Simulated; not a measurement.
Several settings converged on LaB₆ (P4mm, 7 atoms in the cell)

```
CELL_PARAMETERS angstrom
      4.14752     0.00000     0.00000
      0.00000     4.14752     0.00000
      0.00000     0.00000     4.14752
ATOMIC_POSITIONS crystal
  La 0.00000 0.00000 0.01205
  B  0.80100 0.50000 0.50000
  B  0.50000 0.19900 0.50000
  B  0.50000 0.80100 0.50000
  B  0.19900 0.50000 0.50000
  B  0.50000 0.50000 0.80100
  B  0.50000 0.50000 0.19900
```

Base method: PBE, PAW files (plane waves).

Base settings: basis.ecutwfc = 420 eV; kpoints.mp_grid.grid = 8 8 8; hamiltonian.xc = pbe; hamiltonian.pseudopotentials = {kind: paw} (the program's default PAW files); scf.occupations.method = fermi_dirac; scf.occupations.width = 0.1 eV.

The count of work is k-points × plane waves × bands × iterations; it is no time. 

**The k-point mesh at a smearing width of 0.02 eV**

In this ladder: scf.occupations.width = 0.02 eV.

Only quantities that move along the ladder and can be compared are tabulated.

```tsv
kpoints.mp_grid.grid	free energy less the last step's (meV/atom)	pressure (GPa)	largest difference of a force vector from the last step's (eV/Å)	count of work / last
3 3 3	30.55	1.41	0.037	0.011
4 4 4	7.98	0.93	0.095	0.033
5 5 5	3.37	0.82	0.012	0.037
6 6 6	0.62	0.82	0.024	0.073
7 7 7	2.87	0.89	0.030	0.082
9 9 9	0.26	0.84	0.013	0.14
11 11 11	-0.73	0.82	0.010	0.23
16 16 16	0.12	0.84	0.003	0.74
19 19 19	0.00	0.83	0.000	1.0
```

Coarsest kpoints.mp_grid.grid that holds the free energy within 0.5 meV/atom of the last step, with all finer ones: 16 16 16; the step before is off by 0.73 meV/atom.

Coarsest kpoints.mp_grid.grid that holds the pressure within 0.5 GPa of the last step, with all finer ones: 4 4 4, at 0.033 of the last step's count of work; the step before is off by 0.58 GPa.

Coarsest kpoints.mp_grid.grid that holds the forces within 0.02 eV/Å of the last step, with all finer ones: 9 9 9, at 0.14 of the last step's count of work; the step before is off by 0.030 eV/Å.

**The width of Fermi-Dirac smearing**

In this ladder: kpoints.mp_grid.grid = 13 13 13.

Narrow widths need finer meshes than wide ones, so the last steps can hold mesh noise.

Only quantities that move along the ladder and can be compared are tabulated; pressure and forces are left out, as mesh noise rules them at narrow widths.

```csv
scf.occupations.width,free energy less the last step's (meV/atom),energy extrapolated to zero width less the last step's (meV/atom)
1 eV,-326.08,70.67
0.5 eV,-62.12,9.15
0.3 eV,-19.61,1.54
0.2 eV,-8.07,0.26
0.1 eV,-1.58,0.03
0.05 eV,0.00,0.00
```

Widest scf.occupations.width that holds the free energy within 5 meV/atom of the last step, with all finer ones: 0.1 eV; the step before is off by 8.1 meV/atom.

Widest scf.occupations.width that holds the energy extrapolated to zero width within 0.5 meV/atom of the last step, with all finer ones: 0.2 eV; the step before is off by 1.5 meV/atom.

The extrapolation to zero width removes most of the smearing's effect on the energy.

**The mesh under tetrahedron occupations**

In this ladder: scf.occupations.method = tetrahedron; scf.occupations.width = default.

Only quantities that move along the ladder and can be compared are tabulated.

| kpoints.mp_grid.grid | free energy less the last step's (meV/atom) | pressure (GPa) | largest difference of a force vector from the last step's (eV/Å) | count of work / last |
|---|---|---|---|---|
| 4 4 4 | 3.67 | 0.86 | 0.007 | 0.034 |
| 5 5 5 | -1.25 | 0.76 | 0.029 | 0.033 |
| 6 6 6 | 0.29 | 0.83 | 0.021 | 0.073 |
| 8 8 8 | -0.33 | 0.81 | 0.020 | 0.14 |
| 10 10 10 | 0.04 | 0.82 | 0.012 | 0.23 |
| 12 12 12 | 0.00 | 0.83 | 0.007 | 0.36 |
| 15 15 15 | -0.04 | 0.83 | 0.003 | 0.52 |
| 19 19 19 | 0.00 | 0.83 | 0.000 | 1.0 |

Coarsest kpoints.mp_grid.grid that holds the forces within 0.01 eV/Å of the last step, with all finer ones: 12 12 12, at 0.36 of the last step's count of work; the step before is off by 0.012 eV/Å.

Coarsest kpoints.mp_grid.grid that holds the free energy within 1 meV/atom of the last step, with all finer ones: 6 6 6, at 0.073 of the last step's count of work; the step before is off by 1.3 meV/atom.

Coarsest kpoints.mp_grid.grid that holds the pressure within 0.05 GPa of the last step, with all finer ones: 6 6 6, at 0.073 of the last step's count of work; the step before is off by 0.07 GPa.

On the base run: the starting cell has typed, rounded lattice constants, without a prior relaxation at this level. Its lattice was rescaled by up to half a per cent. One atom was moved a little off its site on purpose. The program's pressure includes its estimate of the finite-basis (Pulay) stress.

Left out of this page: 2 runs of the series outside the window shown, repeating another row's setting, or not comparable.

Keys are those of the program.
